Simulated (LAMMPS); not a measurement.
Simulation of a melt of Ni (fcc) with 25 % of Ni sites Al, 2048 atoms, cooled from 2140 K to 300 K at 1e+13 K/s, at zero pressure.

Model: classical MD, pair style eam/alloy, file NiAlH_jea.eam.alloy (LAMMPS).

The state found is glass, the density is 7.00 g/cm³ (one sample) and the volume per atom comes out as 12.0 Å³ (one sample). The enthalpy per atom is -4.366 eV (one sample) and the first peak of g(r), Al-Ni is 2.50 Å, height 6.2. The coordination number of Al by Ni comes out as 10.7 (counted to 3.26 Å), the coordination number of Ni by Al is 3.56 (counted to 3.26 Å) and the first peak of g(r), Ni-Ni comes out as 2.48 Å, height 4.4. The coordination number of Ni by Ni comes out as 9.0 (counted to 3.26 Å), the first peak of g(r), Al-Al is 2.71 Å, height 2.0 and the coordination number of Al by Al is 2.21 (counted to 3.38 Å). The most common Al-Ni-Ni angle comes out as in the 3° bin centred on 58.5° (mean of all 94°). The most common Ni-Ni-Ni angle is in the 3° bin centred on 58.5° (mean of all 97°). The most common Al-Ni-Al angle is in the 3° bin centred on 109.5° (mean of all 104°) and the mean frequency of the velocity spectrum is 6.4 THz. The energy above the random crystal at 0 K comes out as 0.052 eV/atom and the cost comes out as about 16 core-minutes (a rough figure).

Potential: file NiAlH_jea.eam.alloy of the LAMMPS distribution; its header cites Moody and Baskes, Modell Sim Mater Sci Eng, 3, 289-307 (1995).

```
q (1/Å)  number structure factor
-------  -----------------------
0.6800                     0.009
0.8800                     0.021
1.080                      0.009
1.280                      0.011
1.480                      0.027
1.680                      0.016
1.880                      0.020
2.080                      0.070
2.280                      0.095
2.480                      0.248
2.680                      0.956
2.880                       2.12
3.080                       2.82
3.280                       2.40
3.480                       1.38
3.680                      0.647
3.880                      0.412
4.080                      0.380
4.280                      0.389
4.480                      0.459
4.680                      0.619
4.880                      0.893
5.080                       1.24
5.280                       1.47
5.480                       1.47
5.680                       1.33
5.880                       1.21
6.080                       1.12
6.280                      0.994
6.480                      0.829
6.680                      0.703
6.880                      0.661
7.080                      0.702
7.280                      0.817
7.480                      0.991
7.680                       1.17
7.880                       1.28
8.080                       1.27
8.280                       1.18
8.480                       1.07
8.680                      0.984
8.880                      0.928
9.080                      0.891
9.280                      0.867
9.480                      0.859
9.680                      0.875
9.880                      0.927
10.08                       1.00
10.28                       1.08
10.48                       1.13
10.68                       1.14
10.88                       1.10
11.08                       1.05
11.28                      0.994
11.48                      0.950
11.68                      0.923
11.88                      0.915
```
